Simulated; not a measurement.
# RbBr, response to strain

Base system: RbBr in the rock salt structure (space group Fm-3m, No. 225; a = 7.018 Å). Axes: x, y, z lie along the cube axes.

Strains are applied to the cell and any free atomic positions relax.

Computed with DFT with PBE, PAW potentials and a 420 eV plane-wave cutoff, no SOC.

Notes on the quantities. energy relative to the base: free energy F; pressure: mean of the normal stresses, compression positive.

```tsv
change	electron mass	band gap	energy relative to the base	pressure
base	0.39 mₑ (at Γ)	4.19 eV	0 meV/atom	0.0 kbar
uniaxial strain ε_zz = −2.50 %	–	4.23 eV	+2.6 meV/atom	3.5 kbar
uniaxial strain ε_zz = −2.00 %	0.38 mₑ (at Γ)	4.23 eV	+1.6 meV/atom	2.7 kbar
uniaxial strain ε_zz = −1.50 %	0.38 mₑ (at Γ)	4.22 eV	+0.9 meV/atom	2.0 kbar
uniaxial strain ε_zz = −0.50 %	0.38 mₑ (at Γ)	4.20 eV	+0.1 meV/atom	0.6 kbar
uniaxial strain ε_zz = +0.50 %	0.39 mₑ (at Γ)	4.18 eV	+0.1 meV/atom	-0.6 kbar
uniaxial strain ε_zz = +1.00 %	0.39 mₑ (at Γ)	4.16 eV	+0.3 meV/atom	-1.1 kbar
uniaxial strain ε_zz = +1.50 %	0.39 mₑ (at Γ)	4.15 eV	+0.8 meV/atom	-1.6 kbar
uniaxial strain ε_zz = +2.50 %	0.39 mₑ (at Γ)	4.13 eV	+2.0 meV/atom	-2.5 kbar
uniaxial strain ε_zz = +3.00 %	–	4.12 eV	+2.8 meV/atom	-3.0 kbar
```

Masses are band curvatures over ±0.01 Å⁻¹ around the edge. Stability against distortions was not tested.
